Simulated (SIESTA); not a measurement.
Worked example: self-consistent single point of InSe (P-6m2, 8 atoms in the cell) in SIESTA.

Method: LDA PW92, numerical atomic orbitals DZP, PseudoDojo LDA standard norm-conserving potentials (rewritten from UPF to PSML) run with SIESTA 5.4.2.

The change in words: lattice scaled by 0.98. Reference geometry:
```
InSe
1.0
    4.04733     0.00000     0.00000
   -2.02366     3.50509     0.00000
    0.00000     0.00000    18.05206
In Se
4 4
Direct
  0.00000   0.00000   0.57739
  0.00000   0.00000   0.42261
  0.33333   0.66667   0.92261
  0.33333   0.66667   0.07739
  0.66667   0.33333   0.85300
  0.66667   0.33333   0.14700
  0.33333   0.66667   0.64702
  0.33333   0.66667   0.35298
```

Reference input (self-consistent single point, DFT, LDA PW92, numerical atomic orbitals DZP, PseudoDojo LDA standard norm-conserving potentials (rewritten from UPF to PSML)): XC.functional = LDA; XC.authors = PW92; potentials = PseudoDojo LDA standard; PAO.BasisSize = DZP; PAO.EnergyShift = 0.005 Ry; MeshCutoff = 300 Ry; kgrid.MonkhorstPack = 5 5 1; OccupationFunction = FD; ElectronicTemperature = 116.05 K; MaxSCFIterations = 150; SCF.Mixer.Method = Pulay; SCF.Mixer.Weight = 0.1. This run's input differs from it in these lines:

```diff
@@ -10,7 +10,7 @@
 %endblock ChemicalSpeciesLabel
-LatticeConstant              4.047330 Ang
+LatticeConstant              3.966383 Ang
 %block LatticeVectors
      1.000000000    0.000000000    0.000000000
-    -0.500000000    0.866025503    0.000000000
-     0.000000000    0.000000000    4.460239219
+    -0.500000126    0.866025545    0.000000000
+     0.000000000    0.000000000    4.460239720
 %endblock LatticeVectors
@@ -18,10 +18,10 @@
 %block AtomicCoordinatesAndAtomicSpecies
-     0.000000000    0.000000000   19.696764541  1
-     0.000000000    0.000000000   14.416684845  1
-    -0.000003824    4.415776896   31.473409537  1
-    -0.000003824    4.415776896    2.640039848  1
-     3.824176442    2.207885136   29.098772326  2
-     3.824176442    2.207885136    5.014677060  2
-    -0.000003824    4.415776896   22.072084021  2
-    -0.000003824    4.415776896   12.041365364  2
+     0.000000000    0.000000000   19.302829468  1
+     0.000000000    0.000000000   14.128351308  1
+    -0.000004378    4.327461131   30.843941695  1
+    -0.000004378    4.327461131    2.587239080  1
+     3.747692220    2.163727320   28.516797202  2
+     3.747692220    2.163727320    4.914383574  2
+    -0.000004378    4.327461131   21.630642585  2
+    -0.000004378    4.327461131   11.800538190  2
 %endblock AtomicCoordinatesAndAtomicSpecies
```

Log, with long lists cut:

```
        iscf     Eharris(eV)        E_KS(eV)     FreeEng(eV)     dDmax    Ef(eV) dHmax(eV)
   scf:    1   -20388.090011   -20396.754346   -20396.754346  1.324799 -4.687883  4.595282
   scf:    2   -20398.987561   -20397.982978   -20397.982978  0.033787 -4.588457  3.292491
   scf:    3   -20399.090113   -20398.769035   -20398.769035  0.056227 -4.499085  1.242876
   scf:    4   -20398.960171   -20398.921582   -20398.921582  0.081429 -4.507381  0.322573
   scf:    5   -20398.737619   -20398.897463   -20398.897463  0.022984 -4.397164  0.543884
   [... 4 lines left out ...]
   scf:   10   -20398.955019   -20398.955019   -20398.955019  0.000041 -4.557238  0.001030
   scf:   11   -20398.955019   -20398.955019   -20398.955019  0.000097 -4.557913  0.000246
   scf:   12   -20398.955019   -20398.955019   -20398.955019  0.000018 -4.558125  0.000261
   scf:   13   -20398.955019   -20398.955019   -20398.955019  0.000005 -4.558150  0.000206
SCF Convergence by DM+H criterion
max |DM_out - DM_in|         :     0.0000053442
max |H_out - H_in|      (eV) :     0.0002056554
SCF cycle converged after 13 iterations

Using DM_out to compute the final energy and forces

siesta: E_KS(eV) =           -20398.9550

siesta: E_KS - E_eggbox =    -20398.9550

siesta: Atomic forces (eV/Ang):
     1   -0.000013    0.000009   -0.594403
     2   -0.000013    0.000009    0.594403
     3    0.000028   -0.000015    0.591362
     4    0.000028   -0.000015   -0.591362
     5   -0.000028    0.000015   -0.720737
     6   -0.000028    0.000014    0.720737
     7    0.000012   -0.000009    0.728084
     8    0.000012   -0.000009   -0.728084
   Tot   -0.000001   -0.000000    0.000001
   Max    0.728084
   Res    0.382164    sqrt( Sum f_i^2 / 3N )
   Max    0.728084    constrained

   [... lines left out ...]
siesta: FreeEng =    -20398.955019
siesta: Cell volume =        241.030969 Ang**3
siesta:          17.62514474         13.19316972  kBar
   [... lines left out ...]

              0.030   0.005

mulliken: Qtot =      116.000

Mulliken Atomic Populations:
Atom #   charge [q] valence [e]  Species
     1    -0.174509   13.174509  In
     2    -0.174509   13.174509  In
     3    -0.200563   13.200563  In
     4    -0.200563   13.200563  In
     5     0.196151   15.803849  Se
     6     0.196151   15.803849  Se
     7     0.178921   15.821079  Se
     8     0.178921   15.821079  Se
 Total     0.000000
```

The run converged in 13 iterations. Against the reference run the free energy goes up by 2.0 meV/atom, the pressure goes from -1.25 to 1.76 GPa, the largest force goes from 0.379 to 0.728 eV/Å and the gap on the mesh goes from 0.499 to 0.662 eV.

The starting cell comes from a database of computed structures (which also holds hypothetical and non-ambient phases and stackings), without a prior relaxation at this level. For this run, on top of that: lattice scaled by 0.98. Values carry the incompleteness of an atom-centred basis.

Cost on one core of a shared machine: roughly 50 s.
